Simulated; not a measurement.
Levels about the gap of amorphous Si₂₄O₁₈C₁₂N₁₂H₆ (72 atoms in a cell of 945 Å³, 2.25 g/cm³; zone centre alone, so wide bands show as single levels with stretches between that a denser mesh fills), at the geometry that PBE relaxed, where it gives -0.8 GPa on a denser mesh. The participation number counts the atoms over which a state spreads; weights are charges in smoothed Voronoi cells. The levels come from a single point, so bond lengths are those of that geometry. Method of the levels: PBE, scalar-relativistic without spin-orbit coupling. Sampling: the zone centre alone; Fermi-Dirac width 0.02 eV; no spin polarisation.

Preparation: random packing, a CHGNet melt and quench, and a DFT relaxation. O and N atoms were pushed apart under 1.9 Å during the dynamics, to hinder bonds among them. The hot cell started wider than the set density and was brought back towards it in steps. It is the lowest in DFT energy of 2 quenches. It is a model cell: composition and starting density were chosen by hand, and all elements were melted together. No dispersion term was used. Its density started from a set value of 2.25 and ended at 2.25 g/cm³. The simulated quench (nominally 470 K/ps over its main leg) is rapid and tends to freeze in more defects than a deposited or slowly cooled glass has. One small periodic cell is one sample of the glass; other quenches scatter about these values. The volume was held where the preparation left it, at a PBE pressure of -0.8 GPa (tension). Stress components on the final sampling reach 3.6 GPa. On a 2×2×2 Γ-centred mesh force components of up to 0.15 eV/Å stay, since the relaxation ran on the zone centre alone.

```tsv
E - E(highest filled), eV	filling	participation number	largest on	weight C	weight Si	weight N	weight O
-1.77	filled	26.0	C, 3 neighbours	0.41	0.29	0.15	0.13
-1.57	filled	21.6	N, 3 neighbours	0.26	0.31	0.25	0.11
-1.14	filled	14.9	C, 3 neighbours	0.45	0.21	0.23	0.10
-1.08	filled	10.0	Si, 3 neighbours	0.17	0.52	0.17	0.11
-1.02	filled	19.9	C, 3 neighbours	0.50	0.24	0.13	0.11
-0.73	filled	8.4	Si, 3 neighbours	0.29	0.51	0.08	0.11
0.00	filled	6.1	C, 3 neighbours	0.57	0.26	0.08	0.08
0.74	empty	13.8	Si, 3 neighbours	0.20	0.47	0.18	0.10
1.00	empty	15.7	C, 3 neighbours	0.35	0.35	0.15	0.09
1.26	empty	13.6	C, 3 neighbours	0.26	0.35	0.27	0.09
1.40	empty	10.8	Si, 3 neighbours	0.24	0.44	0.12	0.15
1.70	empty	25.4	Si, 3 neighbours	0.23	0.35	0.27	0.09
1.89	empty	13.7	C, 3 neighbours	0.40	0.36	0.06	0.16
2.01	empty	19.2	Si, 3 neighbours	0.23	0.35	0.25	0.08
```

Most localised among these is the filled level at +0.00 eV, on a C atom, which has 3 neighbours (C 1.52 Å, Si 1.79 Å, Si 1.80 Å).
